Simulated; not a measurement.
## CsH (Pm-3m, No. 221, 2 atoms in the cell; start mp-632319; a measured phase of this formula has another space group)

All values below come from G0W0@PBEsol (hard PAW, contour deformation, complete-basis limit).

Numerical settings: largest k mesh 8×8×8 (not extrapolated in the mesh).

Cell (relaxed with PBEsol):

```cif
data_HCs
_chemical_formula_sum 'Cs1 H1'
_space_group_name_H-M_alt 'Pm-3m'
_space_group_IT_number 221
_space_group_name_Hall '-P 4 2 3'
_cell_length_a 3.72675
_cell_length_b 3.72675
_cell_length_c 3.72675
_cell_angle_alpha 90.000
_cell_angle_beta 90.000
_cell_angle_gamma 90.000
loop_
_atom_site_label
_atom_site_type_symbol
_atom_site_symmetry_multiplicity
_atom_site_Wyckoff_symbol
_atom_site_fract_x
_atom_site_fract_y
_atom_site_fract_z
_atom_site_occupancy
Cs1 Cs 1 a 0.00000 0.00000 0.00000 1
H1 H 1 b 0.50000 0.50000 0.50000 1
```

```json
{
  "band_gap": "4.46 eV"
}
```

Note: the gap holds a correction of +0.10 eV to the complete basis.

Spin–orbit coupling is not included.

The computed numbers hold no vibrational or temperature effects.

A start named mp-… is a Materials Project structure, which need not be a measured phase.

The program is a code for electronic structure.
